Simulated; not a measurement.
Response to strain in Ta

The reference is Ta in the bcc (W type) structure (space group Im-3m, No. 229; relaxed with 0.1 eV smearing).

```yaml
crystal:
  lattice:
    - [-1.66023, 1.66023, 1.66023]
    - [1.66023, -1.66023, 1.66023]
    - [1.66023, 1.66023, -1.66023]
  atoms:
    - { symbol: Ta, position: [0.00000, 0.00000, 0.00000] }
```

Cartesian axes are those of the cell as printed.

Strains are applied to the cell and any free atomic positions relax.

Levels (PAW): PBE (420 eV, scalar-relativistic without spin-orbit coupling); r2SCAN (500 eV, no SOC); PBE+SOC (420 eV, with spin-orbit coupling).

Pressures by level, all at the geometries relaxed with PBE:

| case | PBE | r2SCAN | PBE+SOC |
|---|---|---|---|
| base | 0.0 GPa | -2.6 GPa | 0.0 GPa |
| uniaxial strain ε_xx = +1.11 % | -2.1 GPa | -4.6 GPa | -2.1 GPa |
| uniaxial strain ε_yy = +1.26 % | -2.4 GPa | -4.9 GPa | -2.4 GPa |
| strain tensor (xx, yy, zz, yz, xz, xy) = (+1.22, +2.17, −0.41, +0.46, +0.87, +0.53) % | -5.3 GPa | -7.8 GPa | -5.3 GPa |
| strain tensor (xx, yy, zz, yz, xz, xy) = (+0.99, −2.56, +1.07, +0.64, −0.75, +1.38) % | 1.3 GPa | -1.3 GPa | 1.3 GPa |
| tensor shear ε_yz = −0.86 % | 0.0 GPa | -2.5 GPa | 0.0 GPa |

Single points use the geometry relaxed with PBE. Their cutoffs differ, which shifts pressures a little. Differences between runs with and without spin-orbit coupling are approximate. Whether these cells are dynamically stable was not tested. The runs without spin-orbit coupling are not spin-polarised.
